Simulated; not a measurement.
Consider this model of liquid or glassy (it is in mid-quench) Ge28Se28C3. The frame is taken from the quench, at a set temperature of 942 K (mean kinetic temperature of the ramp that ends there 1083 K), run with the CHGNet potential and a short-range wall. The volume is set by the preparation, not predicted. It is a model cell: composition and starting density were chosen by hand, and all elements were melted together. Levels lie close to the Fermi energy in this frame, and no moments were tried. The stretch lasted under a few ps.

```yaml
crystal:
  lattice:
    - [11.32887, 0.00000, 0.00000]
    - [0.00000, 11.32887, 0.00000]
    - [0.00000, 0.00000, 11.32887]
  atoms:
    - { symbol: Ge, position: [0.37132, 0.44467, 0.93883] }
    - { symbol: Ge, position: [0.89709, 0.98519, 0.56117] }
    - { symbol: Ge, position: [0.85836, 0.72503, 0.74520] }
    - { symbol: Ge, position: [0.21706, 0.89018, 0.98162] }
    - { symbol: Ge, position: [0.05716, 0.34029, 0.62047] }
    - { symbol: Ge, position: [0.97045, 0.94403, 0.88035] }
    - { symbol: Ge, position: [0.72556, 0.40659, 0.35812] }
    - { symbol: Ge, position: [0.72361, 0.39555, 0.74162] }
    - { symbol: Ge, position: [0.51022, 0.11950, 0.57832] }
    - { symbol: Ge, position: [0.52523, 0.66832, 0.95922] }
    - { symbol: Ge, position: [0.47540, 0.49557, 0.24381] }
    - { symbol: Ge, position: [0.88457, 0.12590, 0.29460] }
    - { symbol: Ge, position: [0.17173, 0.59791, 0.77910] }
    - { symbol: Ge, position: [0.62240, 0.54113, 0.11202] }
    - { symbol: Ge, position: [0.44505, 0.84750, 0.56800] }
    - { symbol: Ge, position: [0.24685, 0.46474, 0.42567] }
    - { symbol: Ge, position: [0.07351, 0.32729, 0.28347] }
    - { symbol: Ge, position: [0.05838, 0.17762, 0.04993] }
    - { symbol: Ge, position: [0.41979, 0.27469, 0.30769] }
    - { symbol: Ge, position: [0.84340, 0.64411, 0.96452] }
    - { symbol: Ge, position: [0.23357, 0.11937, 0.81547] }
    - { symbol: Ge, position: [0.80466, 0.96810, 0.10726] }
    - { symbol: Ge, position: [0.63183, 0.64021, 0.45914] }
    - { symbol: Ge, position: [0.87481, 0.62418, 0.30203] }
    - { symbol: Ge, position: [0.13413, 0.73742, 0.29773] }
    - { symbol: Ge, position: [0.70564, 0.02985, 0.37678] }
    - { symbol: Ge, position: [0.79755, 0.19088, 0.98738] }
    - { symbol: Ge, position: [0.58678, 0.07003, 0.04389] }
    - { symbol: Se, position: [0.92908, 0.83667, 0.38306] }
    - { symbol: Se, position: [0.80490, 0.44017, 0.14400] }
    - { symbol: Se, position: [0.93393, 0.28748, 0.77848] }
    - { symbol: Se, position: [0.28735, 0.02417, 0.58293] }
    - { symbol: Se, position: [0.64778, 0.21510, 0.22498] }
    - { symbol: Se, position: [0.42658, 0.00362, 0.89758] }
    - { symbol: Se, position: [0.31936, 0.31798, 0.74778] }
    - { symbol: Se, position: [0.60847, 0.71260, 0.27051] }
    - { symbol: Se, position: [0.15979, 0.36069, 0.07441] }
    - { symbol: Se, position: [0.45361, 0.38544, 0.50041] }
    - { symbol: Se, position: [0.10727, 0.55326, 0.58754] }
    - { symbol: Se, position: [0.49937, 0.56414, 0.76345] }
    - { symbol: Se, position: [0.65570, 0.79414, 0.85911] }
    - { symbol: Se, position: [0.70270, 0.19875, 0.53945] }
    - { symbol: Se, position: [0.48960, 0.02248, 0.37140] }
    - { symbol: Se, position: [0.27049, 0.87568, 0.19418] }
    - { symbol: Se, position: [0.76625, 0.00936, 0.84550] }
    - { symbol: Se, position: [0.80028, 0.56408, 0.59848] }
    - { symbol: Se, position: [0.04312, 0.56804, 0.94656] }
    - { symbol: Se, position: [0.38136, 0.20175, 0.07263] }
    - { symbol: Se, position: [0.00887, 0.83135, 0.64791] }
    - { symbol: Se, position: [0.60087, 0.27290, 0.88400] }
    - { symbol: Se, position: [0.66345, 0.83035, 0.56594] }
    - { symbol: Se, position: [0.09620, 0.11137, 0.28509] }
    - { symbol: Se, position: [0.93891, 0.78014, 0.11203] }
    - { symbol: Se, position: [0.31051, 0.66226, 0.35394] }
    - { symbol: Se, position: [0.26198, 0.80776, 0.75590] }
    - { symbol: Se, position: [0.93777, 0.32560, 0.43005] }
    - { symbol: C, position: [0.89943, 0.11578, 0.11593] }
    - { symbol: C, position: [0.32510, 0.50227, 0.76893] }
    - { symbol: C, position: [0.10336, 0.04471, 0.92002] }
```

These are PBE-D3(BJ), scalar-relativistic without spin-orbit coupling, PAW (unnamed code default set, large-core Se) (plane waves to 420 eV) values and carry that method's errors. Sampling: one k-point at (1/4, 1/4, 1/4); Fermi-Dirac width 0.1 eV; no spin polarisation. One k-point is coarse where levels lie close to the Fermi energy, as here: forces can move by some tenths of an eV/Å on a denser mesh.

What static pressure (without the ions' kinetic part) does the frame have on this sampling and cutoff?

1.02 GPa

List the forces that the calculation returns.


```json
[
 {"atom": "Ge1", "Fx": "0.08", "Fy": "-0.30", "Fz": "0.09"},
 {"atom": "Ge2", "Fx": "-0.65", "Fy": "0.36", "Fz": "-0.61"},
 {"atom": "Ge3", "Fx": "-1.12", "Fy": "-1.25", "Fz": "0.24"},
 {"atom": "Ge4", "Fx": "0.31", "Fy": "0.31", "Fz": "-0.36"},
 {"atom": "Ge5", "Fx": "1.01", "Fy": "-0.61", "Fz": "-0.09"},
 {"atom": "Ge6", "Fx": "0.03", "Fy": "-0.79", "Fz": "-0.24"},
 {"atom": "Ge7", "Fx": "-0.15", "Fy": "-0.71", "Fz": "0.00"},
 {"atom": "Ge8", "Fx": "0.46", "Fy": "-0.56", "Fz": "0.01"},
 {"atom": "Ge9", "Fx": "-0.90", "Fy": "-0.03", "Fz": "0.16"},
 {"atom": "Ge10", "Fx": "-1.06", "Fy": "0.18", "Fz": "0.00"},
 {"atom": "Ge11", "Fx": "-1.41", "Fy": "-0.65", "Fz": "0.71"},
 {"atom": "Ge12", "Fx": "0.23", "Fy": "0.48", "Fz": "-0.49"},
 {"atom": "Ge13", "Fx": "1.88", "Fy": "0.78", "Fz": "0.38"},
 {"atom": "Ge14", "Fx": "1.12", "Fy": "0.38", "Fz": "-1.15"},
 {"atom": "Ge15", "Fx": "-1.14", "Fy": "-0.11", "Fz": "-0.47"},
 {"atom": "Ge16", "Fx": "0.18", "Fy": "-0.27", "Fz": "0.35"},
 {"atom": "Ge17", "Fx": "1.99", "Fy": "0.48", "Fz": "-0.90"},
 {"atom": "Ge18", "Fx": "0.04", "Fy": "-2.33", "Fz": "-0.23"},
 {"atom": "Ge19", "Fx": "0.29", "Fy": "-1.10", "Fz": "-0.74"},
 {"atom": "Ge20", "Fx": "-0.67", "Fy": "-0.03", "Fz": "-0.27"},
 {"atom": "Ge21", "Fx": "0.12", "Fy": "-0.87", "Fz": "-0.16"},
 {"atom": "Ge22", "Fx": "-0.05", "Fy": "-0.98", "Fz": "0.21"},
 {"atom": "Ge23", "Fx": "-0.53", "Fy": "-1.15", "Fz": "2.03"},
 {"atom": "Ge24", "Fx": "0.05", "Fy": "0.51", "Fz": "-0.28"},
 {"atom": "Ge25", "Fx": "-1.61", "Fy": "0.55", "Fz": "-1.34"},
 {"atom": "Ge26", "Fx": "-0.24", "Fy": "-0.25", "Fz": "0.16"},
 {"atom": "Ge27", "Fx": "-0.17", "Fy": "0.88", "Fz": "-0.90"},
 {"atom": "Ge28", "Fx": "-1.21", "Fy": "0.83", "Fz": "0.08"},
 {"atom": "Se29", "Fx": "-0.07", "Fy": "0.91", "Fz": "0.47"},
 {"atom": "Se30", "Fx": "1.04", "Fy": "0.13", "Fz": "-0.26"},
 {"atom": "Se31", "Fx": "-0.82", "Fy": "0.13", "Fz": "0.58"},
 {"atom": "Se32", "Fx": "-0.39", "Fy": "0.19", "Fz": "0.63"},
 {"atom": "Se33", "Fx": "-0.37", "Fy": "0.76", "Fz": "0.98"},
 {"atom": "Se34", "Fx": "-1.07", "Fy": "-0.36", "Fz": "-0.19"},
 {"atom": "Se35", "Fx": "-0.09", "Fy": "1.08", "Fz": "-0.41"},
 {"atom": "Se36", "Fx": "0.61", "Fy": "0.94", "Fz": "-2.26"},
 {"atom": "Se37", "Fx": "0.17", "Fy": "0.02", "Fz": "-0.45"},
 {"atom": "Se38", "Fx": "-0.27", "Fy": "-0.04", "Fz": "0.33"},
 {"atom": "Se39", "Fx": "-0.76", "Fy": "0.08", "Fz": "-1.05"},
 {"atom": "Se40", "Fx": "-1.29", "Fy": "-0.26", "Fz": "-0.44"},
 {"atom": "Se41", "Fx": "0.07", "Fy": "0.00", "Fz": "0.13"},
 {"atom": "Se42", "Fx": "1.15", "Fy": "0.59", "Fz": "-0.09"},
 {"atom": "Se43", "Fx": "-1.44", "Fy": "-0.22", "Fz": "0.53"},
 {"atom": "Se44", "Fx": "-0.26", "Fy": "0.16", "Fz": "0.07"},
 {"atom": "Se45", "Fx": "0.76", "Fy": "1.29", "Fz": "-0.04"},
 {"atom": "Se46", "Fx": "0.64", "Fy": "0.12", "Fz": "0.16"},
 {"atom": "Se47", "Fx": "1.47", "Fy": "-0.26", "Fz": "-0.46"},
 {"atom": "Se48", "Fx": "0.22", "Fy": "-0.54", "Fz": "-0.01"},
 {"atom": "Se49", "Fx": "1.19", "Fy": "0.29", "Fz": "0.42"},
 {"atom": "Se50", "Fx": "-0.02", "Fy": "-0.05", "Fz": "0.54"},
 {"atom": "Se51", "Fx": "0.74", "Fy": "1.22", "Fz": "0.18"},
 {"atom": "Se52", "Fx": "1.71", "Fy": "-0.09", "Fz": "-0.28"},
 {"atom": "Se53", "Fx": "-0.23", "Fy": "0.09", "Fz": "-0.03"},
 {"atom": "Se54", "Fx": "1.94", "Fy": "-0.92", "Fz": "1.10"},
 {"atom": "Se55", "Fx": "-0.04", "Fy": "-0.69", "Fz": "0.38"},
 {"atom": "Se56", "Fx": "-2.50", "Fy": "0.36", "Fz": "1.64"},
 {"atom": "C57", "Fx": "-0.18", "Fy": "0.57", "Fz": "-0.39"},
 {"atom": "C58", "Fx": "0.53", "Fy": "-0.31", "Fz": "1.18"},
 {"atom": "C59", "Fx": "0.71", "Fy": "1.09", "Fz": "0.84"}
]
```
(forces in eV/Å)
